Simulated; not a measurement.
Response to strain in ZnCu2GeS4

Take ZnCu₂GeS₄ (space group I-4, No. 82; a = 5.267 Å, c = 10.485 Å) as the base. Axes: x, y, z lie along a, b, c of the conventional cell.

Strains are applied to the cell and any free atomic positions relax; under biaxial strain the out-of-plane vector relaxes too.

Level of theory: PBEsol (plane waves to 420 eV, PAW, without spin-orbit coupling), earlier PAW set.

Notes on the quantities. in-plane stress: mean in-plane stress (compression positive); energy relative to the base: free energy F.

```csv
variant,out-of-plane strain,in-plane stress,energy relative to the base
base,–,–,0 meV/atom
"biaxial strain −3.99 %, plane normal [001], relaxed out of plane",+4.81 %,?,+20 meV/atom
"biaxial strain +0.39 %, plane normal [001], relaxed out of plane",?,?,+0.2 meV/atom
"biaxial strain +4.74 %, plane normal [001], relaxed out of plane",-5.89 %,-4.1 GPa,?
isotropic strain +1.86 %,–,–,+14 meV/atom
```

Task: Fill in the withheld entries from the trend.

Result: 
- biaxial strain −3.99 %, plane normal [001], relaxed out of plane, in-plane stress: +4.5 GPa
- biaxial strain +0.39 %, plane normal [001], relaxed out of plane, out-of-plane strain: -0.48 %
- biaxial strain +0.39 %, plane normal [001], relaxed out of plane, in-plane stress: -0.4 GPa
- biaxial strain +4.74 %, plane normal [001], relaxed out of plane, energy relative to the base: +23 meV/atom

Stability against distortions was not tested. All final runs are without spin polarisation.

The program is a first-principles code.
